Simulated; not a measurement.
**Al3Sc: stress against strain**

Al3Sc (L1_2, Pm-3m, 17.314 Å³/atom at rest, cube axes along x, y and z) under a strain ε along a cube axis (axis z), the other axes held. PBE in a plane-wave DFT program (PAW, default set), 420 eV, 14×14×14 Γ-centred mesh, Fermi-Dirac smearing 0.10 eV; ions are relaxed within the symmetry of each cell. Stress is positive for a compressed cell.

Here s stands for strain and y for stress zz.

```
strain (%)  stress zz (GPa)
----------  ---------------
-3.00                     ?
-1.20                  2.22
-0.60                  1.09
0.00                   0.00
0.60                  -1.06
1.20                  -2.08
```

Fit y of the 5 rows that show it with a straight line. Means: s 0, y 0.034. About the means, the sum of products is -6.4500 and the sum of squares of s is 3.6000; the slope is their ratio. Least squares gives y = 0.034 - 1.7917·s. Residuals (row less fit): 0.036, -0.019, -0.034, -0.019, 0.036; standard error 0.039 (degrees of freedom: 3). The slope gives the elastic constant C11 = 179 ± 2 GPa.

Task: What does the fit predict for y at s = -3.00, and how far is the calculated value from it?

Result: y = 0.034 - 1.7917 × (-3.0) = 5.409 GPa. The calculation gives 5.80 GPa, 0.391 GPa above the prediction (5.0 % of the range of y in the table). The row lies outside the fitted rows, so this is an extrapolation. From the scatter of the fitted rows alone, a prediction at this place has a standard error of 0.074 GPa, so the miss is 5.3 times that.

One order more, fitted to all 11 runs of the series, follows each within 0.01, so the miss is the next term of a smooth law. In a metal these values are sensitive to mesh and smearing; energies are taken to zero smearing, stresses follow the free energy. Rows are the converged runs of the series near zero and its far end; series whose fitted rows scatter by over a few per cent of the range, as at a crossing or softening among them, aren't shown in this form. Most that stay on the fit to the last digits aren't either.
